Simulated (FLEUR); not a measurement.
Input and output of a self-consistent single point for Ti3In (Fm-3m, 4 atoms in the cell) (FLEUR).

Level of theory: PBEsol, all-electron FLAPW (FLEUR), scalar-relativistic valence run with FLEUR.

The change in words: lattice scaled by 0.98. Reference geometry:
```
Ti3In
1.0
    0.00000     3.32106     3.32106
    3.32106     0.00000     3.32106
    3.32106     3.32106     0.00000
Ti In
3 1
Cartesian
  4.98159   4.98159   4.98159
  1.66053   1.66053   1.66053
  0.00000   0.00000   0.00000
  3.32106   3.32106   3.32106
```
Moments meant for the start (each program seeds them in its own way; μB, in the order of the atoms Ti Ti Ti In): 0.0 0.0 1.0 0.0.

Reference input (self-consistent single point, DFT, PBEsol, all-electron FLAPW (FLEUR), scalar-relativistic valence): Kmax = 4 1/bohr; GmaxXC = 14 1/bohr; xcFunctional = PBEs; jspins = 2; l_soc = F; mode = hist; fermiSmearingEnergy = 0.00367493 Htr; mesh (inpgen div1-3) = 8 8 8; inpgen gamma flag = true; Gmax = 14 1/bohr; numbands = 0; maxIterBroyd = 99. This run's input differs from it in these lines:

```diff
@@ -3,5 +3,5 @@
 &input film=f /
-0.0000000000 6.2758938434 6.2758938434
-6.2758938434 -0.0000000000 6.2758938434
-6.2758938434 6.2758938434 -0.0000000000
+0.0000000000 6.1503763445 6.1503763445
+6.1503763445 0.0000000000 6.1503763445
+6.1503763445 6.1503763445 0.0000000000
 1.0
@@ -46,5 +46,5 @@
          <bravaisMatrix>
-            <row-1>    0.0000000000000000     6.2758938433999996     6.2758938433999996</row-1>
-            <row-2>    6.2758938433999996     0.0000000000000000     6.2758938433999996</row-2>
-            <row-3>    6.2758938433999996     6.2758938433999996     0.0000000000000000</row-3>
+            <row-1>    0.0000000000000000     6.1503763444999997     6.1503763444999997</row-1>
+            <row-2>    6.1503763444999997     0.0000000000000000     6.1503763444999997</row-2>
+            <row-3>    6.1503763444999997     6.1503763444999997     0.0000000000000000</row-3>
          </bravaisMatrix>
```

Log, with long lists cut:

```
 Iteration:     1   Distance:       7.47570404 me/bohr^3
 Iteration:     2   Distance:       6.29200510 me/bohr^3
 Iteration:     3   Distance:       4.71289385 me/bohr^3
 Iteration:     4   Distance:       2.72881679 me/bohr^3
 Iteration:     5   Distance:       2.00364129 me/bohr^3
   [... 16 lines left out ...]
 Iteration:    22   Distance:       0.00035005 me/bohr^3
 Iteration:    23   Distance:       0.00006678 me/bohr^3
 Iteration:    24   Distance:       0.00003780 me/bohr^3
 Iteration:    25   Distance:       0.00000767 me/bohr^3
 Run finished successfully
 Stop message:
   Structural relaxation: Done

[file out, last iteration]
             iter=     26
[...]
          total density-effective poten   -1.3782920952E+04
          total charge density-energy d   -2.8113571170E+02
 Updated energy parameters for spin:           1
 Updated energy parameters for spin:           2
[...]
 fermi energy and band-weighting factors:

[...]
FERMIE:
          first approx. to ef    (T=0)  :   0.351495 htr   (energy of the highest occ. eigenvalue)
          number of occ. states  (T=0)  :       1424
          first approx. to seigv (T=0)  : -22.996646 htr
          sum of weights of occ. states :  49.005859
          sum of semicore charge        :   0.000000 e
FERHIS:  Fermi-Energy by histogram:
          bandgap                     :   0.000088 htr
   [... lines left out ...]
          charge neutrality (T=0)     :   0.005859    (zero if the highest occ. eigenvalue is "entirely" occupied)
     EF_NEWTON:  Adjust Fermi-Energy by Newton-Method.
 Direct bandgap for spin            1 :    5.2896476952519755E-003  Htr
 Direct bandgap for spin            2 :    4.7705731628109316E-003  Htr
 ---->    free energy=                     -8439.2692146444 htr
   [... lines left out ...]
 TOTAL FORCE FOR ATOM TYPE=  1  X= -3.075   Y= -3.075   Z= -3.075
                       FX_TOT= 0.000000 FY_TOT= 0.000000 FZ_TOT= 0.000000
 TOTAL FORCE FOR ATOM TYPE=  2  X=  0.000   Y=  0.000   Z=  0.000
                       FX_TOT= 0.000000 FY_TOT= 0.000000 FZ_TOT= 0.000000
 TOTAL FORCE FOR ATOM TYPE=  3  X=  6.150   Y=  6.150   Z=  6.150
                       FX_TOT= 0.000000 FY_TOT= 0.000000 FZ_TOT= 0.000000
 Structural relaxation: Done
```

The run converged in 25 iterations. FLEUR gives forces in its relaxation mode, with a further iteration, so its stop message speaks of a relaxation. Against the reference run the free energy falls by 6.7 meV/atom and the size of the net moment goes from 0.43 to 0.36 μB/atom.

The starting cell comes from a database of computed structures (which also holds hypothetical and non-ambient phases and stackings), without a prior relaxation at this level. For this run, on top of that: lattice scaled by 0.98. Only one of the three Ti atoms was given a starting moment; all three end with parallel moments (0.19, 0.19 and 0.80 μB), and antiparallel orders were not tried. Values depend on the basis (sphere radii, cutoffs, local orbitals), which need not be converged. The log's line on a gap gives a spacing of levels on this mesh, which the program prints for metals too.

Cost on one core of a shared machine: roughly 6 min.
